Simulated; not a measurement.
# BeSe, response to strain

Base system: BeSe in the zinc blende structure (space group F-43m, No. 216; a = 5.1776 Å). Axes: x, y, z lie along the cube axes.

Strains are applied to the cell and any free atomic positions relax; under biaxial strain the out-of-plane vector relaxes too.

Calculations: PBE, without spin-orbit coupling.

Notes on the quantities. energy relative to the base: free energy F.

| biaxial strain, plane normal [001], relaxed out of plane (%) | energy relative to the base (meV/atom) |
|---|---|
| -3 | 14.5 |
| -2.5 | 10.0 |
| -2 | 6.3 |
| -1.5 | 3.5 |
| -1 | 1.5 |
| -0.5 | ? |
| 0 | 0.0 |

Fit ΔE = Aε² + Bε³ (ε in %) to the rows shown and predict the withheld row.

Least squares on the printed values gives A = 1.50 and B = -0.037 meV/atom (largest residual 0.0 meV/atom); this predicts 0.4 meV/atom, and the run gives 0.4 meV/atom, in agreement.

No phonon test of stability was made.
